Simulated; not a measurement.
# Hypothetical CdI2 type HfO2, carrier doping

Start from HfO2 in the CdI2 type structure (space group P-3m1, No. 164; a = 3.227 Å, c = 4.557 Å; a hypothetical phase, not in the database extracts checked; layered, stacked along the Cartesian z axis).

Carriers are added at fixed cell with a uniform background, and the atoms are then relaxed. All runs are non-spin-polarised, so magnetism of the holes in the O 2p bands was not tried; the Fermi–Dirac width is that of 300 K.

Calculations: r2SCAN+rVV10 (PAW, no spin-orbit coupling), earlier PAW set.

Candidates:
(a) holes 2.0×10^22 cm⁻³
(b) holes 3.0×10^21 cm⁻³
(c) electrons 2.0×10^22 cm⁻³
(d) holes 2.0×10^21 cm⁻³

Before the change:

| Property | Value |
|---|---|
| Gap between the host's bands | 4.92 eV |

### Question
Order them by gap between the host's bands, highest first.

### Answer
(a) holes 2.0×10^22 cm⁻³ (5.70 eV), (b) holes 3.0×10^21 cm⁻³ (5.07 eV), (d) holes 2.0×10^21 cm⁻³ (5.02 eV), (c) electrons 2.0×10^22 cm⁻³ (4.37 eV)

Charged cell with a jellium background: band edges are those of the host's band count, energies are not comparable with the neutral cell, and many-body gap narrowing is missing. Spin-orbit coupling, missing from the scalar runs, can matter with Hf. Whether these cells are dynamically stable was not tested.
